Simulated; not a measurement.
Starting geometry of a relaxation of a model of amorphous Si₃₀N₄₀Mo, as a machine-learned potential (CHGNet) left it. It is a model cell: composition and starting density were chosen by hand, and all elements were melted together. Formal charges leave 6 electrons over.

```
MoN40Si30
1.0
    9.30514     0.00000     0.00000
    0.00000     9.30514     0.00000
    0.00000     0.00000     9.30514
Si N Mo
30 40 1
Direct
  0.01013   0.43182   0.35696
  0.95577   0.18487   0.40848
  0.94990   0.81078   0.98681
  0.94462   0.91899   0.41519
  0.42854   0.47540   0.59215
  0.28426   0.77736   0.06451
  0.60745   0.51637   0.89820
  0.95375   0.49380   0.87076
  0.62951   0.20628   0.45270
  0.67032   0.77296   0.10917
  0.42521   0.23179   0.70428
  0.83972   0.41362   0.58808
  0.12724   0.33881   0.65323
  0.14191   0.74857   0.78647
  0.24354   0.72978   0.46832
  0.44403   0.96175   0.58370
  0.14218   0.05166   0.65501
  0.98116   0.26296   0.08541
  0.96695   0.68177   0.52920
  0.71831   0.92068   0.62465
  0.47812   0.72348   0.81903
  0.21390   0.46209   0.12005
  0.50895   0.33084   0.18342
  0.62889   0.99581   0.87110
  0.01859   0.70007   0.21088
  0.45666   0.91788   0.28978
  0.26458   0.12279   0.12074
  0.46261   0.59870   0.28663
  0.73603   0.08076   0.17234
  0.68511   0.27652   0.92441
  0.55768   0.76453   0.26008
  0.35277   0.87999   0.44473
  0.13806   0.69089   0.61322
  0.80302   0.24828   0.51213
  0.51772   0.31026   0.55991
  0.09490   0.11901   0.06388
  0.10685   0.80323   0.09126
  0.07492   0.19023   0.74936
  0.77180   0.43531   0.86185
  0.30278   0.37852   0.70177
  0.09867   0.92312   0.77725
  0.05082   0.04301   0.49324
  0.88416   0.53547   0.45081
  0.33950   0.60884   0.13548
  0.36466   0.59059   0.45308
  0.86185   0.03116   0.29898
  0.84962   0.72878   0.13331
  0.93664   0.29860   0.25765
  0.98684   0.44911   0.69789
  0.56156   0.45471   0.29605
  0.30676   0.75143   0.87928
  0.65453   0.95369   0.05466
  0.55647   0.37698   0.00901
  0.83799   0.81828   0.53461
  0.05714   0.77173   0.37734
  0.51808   0.56470   0.73485
  0.09489   0.31711   0.47146
  0.31542   0.29925   0.15935
  0.60594   0.02531   0.51507
  0.81251   0.18835   0.02876
  0.54171   0.87257   0.72736
  0.06556   0.40802   0.99765
  0.98843   0.67528   0.86498
  0.10009   0.53850   0.24495
  0.34812   0.95374   0.14041
  0.59188   0.17020   0.26230
  0.59832   0.68816   0.96040
  0.56308   0.16497   0.82782
  0.32880   0.08010   0.65674
  0.78814   0.98262   0.78057
  0.96867   0.05396   0.88649
```

Calculation: PBE, scalar-relativistic without spin-orbit coupling (plane waves to 420 eV, PAW). Sampling: the zone centre alone; Fermi-Dirac width 0.02 eV; no spin polarisation. The cell may change its shape at fixed volume.

Neighbours within Si-Si 2.60 Å, Si-N 2.12 Å, Si-Mo 2.74 Å, N-N 1.70 Å, N-Mo 2.48 Å, Mo-Mo 3.04 Å count as bonded. Two cations that share two anions don't count as bonded, nor two that share one unless they lie closer than Si-Si 2.38 Å, Si-Mo 2.66 Å, Mo-Mo 2.95 Å.

Problem. What does the relaxation do?

Solution. The energy falls by 64 meV/atom in 28 steps, and the largest force component goes from 1.35 to 0.020 eV/Å. The calculation finished and met its thresholds. Stress components of up to 5.8 GPa stay. Mean coordination at one set of cut-offs (metal atoms count anions alone where O, N, F or Cl are present): Si 3.93 to 3.97, N 3.05 to 3.05, Mo 5.00 to 4.00. A later run seeded with moments kept them and lay lower, so this end isn't the lowest state found.

Problem. How do the atoms move (Å, apart from the cell's own change and a common shift)?

Solution. 
```tsv
atom	dx	dy	dz
Si12	0.47	-0.23	-0.22
Si27	0.07	-0.14	0.41
N57	-0.25	0.07	0.32
N37	-0.02	-0.35	-0.05
N65	-0.07	-0.26	-0.22
Si13	0.08	0.00	0.31
N66	0.13	0.22	-0.11
Si26	-0.27	0.01	-0.02
N48	0.24	-0.08	0.00
N63	-0.20	0.05	-0.11
Mo71	0.16	-0.12	0.04
N38	0.16	-0.04	0.10
Si6	0.01	-0.16	-0.11
N69	0.05	0.06	-0.17
N70	0.07	0.16	-0.02
Si14	-0.16	-0.01	-0.06
N50	0.14	0.08	0.03
N64	0.09	-0.02	0.14
N51	-0.07	-0.12	-0.10
N32	-0.08	-0.13	0.05
Si10	-0.12	0.09	0.07
N49	0.03	-0.02	0.16
N40	0.15	0.00	0.04
Si23	0.03	0.15	-0.02
N62	-0.07	0.05	0.11
N33	-0.04	-0.13	0.01
Si29	-0.08	0.07	-0.08
N56	0.02	0.12	-0.04
Si19	-0.11	-0.04	-0.07
Si30	-0.03	0.12	0.04
Si11	0.07	-0.01	-0.11
Si7	-0.02	0.11	0.06
Si9	-0.05	0.07	-0.09
Si16	-0.02	0.05	-0.11
Si24	0.06	0.10	-0.05
Si25	-0.03	-0.12	0.02
Si8	-0.08	0.07	0.04
N31	-0.06	0.08	0.05
Si15	-0.05	-0.09	0.04
Si3	-0.11	0.00	0.02
N36	0.04	-0.06	0.08
N53	-0.02	0.11	-0.01
Si21	-0.04	0.06	-0.08
N59	-0.04	0.08	-0.05
N41	0.00	0.01	-0.10
Si2	-0.05	-0.08	-0.03
Si28	0.07	0.04	0.06
Si22	0.02	-0.04	0.09
N39	-0.06	0.06	0.05
N52	-0.07	0.04	-0.06
N34	0.01	-0.05	-0.08
N67	-0.06	0.06	0.03
N44	0.04	-0.08	-0.01
N55	-0.08	-0.04	0.01
N46	-0.08	0.01	-0.01
N61	0.03	0.08	-0.02
N68	0.02	0.08	0.02
Si17	0.06	0.05	0.02
N35	-0.01	0.03	-0.07
Si20	0.04	0.06	-0.01
Si18	0.06	-0.05	-0.01
N58	0.03	0.01	0.07
N47	-0.07	-0.01	0.00
N43	-0.02	-0.04	-0.06
N42	0.04	-0.01	-0.03
Si1	0.05	-0.01	0.00
N54	0.00	0.04	-0.01
Si5	0.03	0.01	0.01
N45	0.02	-0.01	-0.02
Si4	-0.01	0.00	-0.03
N60	0.00	-0.01	-0.02
```
